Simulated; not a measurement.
Related cells compared by their work function (top / bottom face where they differ).

Cell A: a slab of Ir (fcc, Fm-3m) cut along (111), 21 atoms, hexagonal cell of 5.48 Å (26.0 Å²), symmetry P3m1 within 0.02 Å, 10.6 Å thick under 16 Å of vacuum, in-plane vectors held at the crystal's; planes from bottom to top: Ir4 × 5 | S; added, foreign or displaced atoms, above the top plane: S bound to 3 Ir at 2.31 Å; spin state with PBE: run without spin, k-point mesh 10×10×1.
```
CELL_PARAMETERS angstrom
      5.47549     0.00000     0.00000
      2.73774     4.74191     0.00000
      0.00000     0.00000    26.91871
ATOMIC_POSITIONS crystal
  Ir 0.83333 0.33333 0.29940
  Ir 0.33401 0.33198 0.29950
  Ir 0.83198 0.83401 0.29950
  Ir 0.33401 0.83401 0.29950
  Ir 0.99996 0.00009 0.38068
  Ir 0.50000 0.00000 0.38109
  Ir 0.99996 0.49996 0.38068
  Ir 0.50009 0.49996 0.38068
  Ir 0.16847 0.16577 0.46330
  Ir 0.66577 0.16577 0.46330
  Ir 0.16667 0.66667 0.46384
  Ir 0.66577 0.66847 0.46330
  Ir 0.83333 0.33333 0.54603
  Ir 0.33336 0.33328 0.54641
  Ir 0.83328 0.83336 0.54641
  Ir 0.33336 0.83336 0.54641
  Ir 0.99684 0.00631 0.62984
  Ir 0.50000 0.00000 0.62722
  Ir 0.99684 0.49684 0.62984
  Ir 0.50631 0.49684 0.62984
  S  0.16667 0.66667 0.69148
```

Cell B: a slab of Ir (fcc, Fm-3m) cut along (111), 11 atoms, oblique cell of 5.48 × 2.74 Å (13.0 Å²), symmetry Pm within 0.02 Å, 10.6 Å thick under 16 Å of vacuum, in-plane vectors held at the crystal's; planes from bottom to top: Ir2 × 5 | S; added, foreign or displaced atoms, above the top plane: S bound to 3 Ir at 2.29–2.34 Å; spin state with PBE: run without spin, k-point mesh 10×19×1.
```xyz
11
Lattice="5.4755 0.0000 0.0000 1.3689 2.3710 0.0000 0.0000 0.0000 26.9187" Properties=species:S:1:pos:R:3 pbc="T T T"
Ir     5.4767     1.5796     8.0663
Ir     2.7316     1.5838     8.0655
Ir     0.0007    -0.0006    10.2538
Ir     2.7367     0.0004    10.2534
Ir     1.3685     0.7907    12.4810
Ir     4.1166     0.7846    12.4724
Ir     5.4781     1.5789    14.6956
Ir     2.7435     1.5777    14.7198
Ir    -0.0084     0.0049    16.9284
Ir     2.6597     0.0454    17.0247
S      4.1803     0.7480    18.6650
```

Cell C: a slab of Ir (fcc, Fm-3m) cut along (111), 6 atoms, hexagonal cell of 2.74 Å (6.5 Å²), symmetry P3m1 within 0.02 Å, 10.8 Å thick under 16 Å of vacuum, in-plane vectors held at the crystal's; planes from bottom to top: Ir × 5 | S; added, foreign or displaced atoms, above the top plane: S bound to 3 Ir at 2.43 Å; spin state with PBE: run without spin, k-point mesh 19×19×1.
```xyz
6
Lattice="2.7377 0.0000 0.0000 1.3689 2.3710 0.0000 0.0000 0.0000 26.9187" Properties=species:S:1:pos:R:3 pbc="T T T"
Ir     2.7377     1.5806     8.0539
Ir     0.0000     0.0000    10.2417
Ir     1.3689     0.7903    12.4658
Ir     2.7377     1.5806    14.6985
Ir     0.0000     0.0000    16.9850
S      1.3689     0.7903    18.8274
```

All numbers come from an electronic-structure code, plane waves with PAW, the program's default PAW set, cutoff 420 eV, 500 eV for r2SCAN. The structures are at rest with PBE, within the held lattices; other levels are single points on them. Neutral cells; Fermi-Dirac smearing of at most 0.10 eV in the solids, energies taken to zero width. The lattices are those relaxed with PBE, so at other levels the solids can be strained, which adds to the spread. Larger cells are relaxed from a start prepared with the learned potential CHGNet till forces fall under 0.03 eV/Å, which some starts already meet. No structure search was made; lower ones may exist. The runs are scalar-relativistic, without spin-orbit coupling. The d electrons get no Hubbard U. No correction for cell size. A dispersion term ran beside these levels; it doesn't touch the electrons. Vacuum level less Fermi level; the slabs are metallic.

**Question.** Predict the work function (top / bottom face where they differ) (eV) of each cell with r2SCAN.

**Answer.** 
```
cell       r2SCAN
----  -----------
A     5.20 / 5.56
B     4.77 / 5.54
C     4.41 / 5.55
```

With r2SCAN the top face's value is lowest for C and highest for A.

**Question.** How do the other levels compare?

**Answer.** 
```tsv
cell	PBE
A	5.07 / 5.51
B	4.65 / 5.49
C	4.32 / 5.50
```

With PBE the top face's value is lowest for C and highest for A.
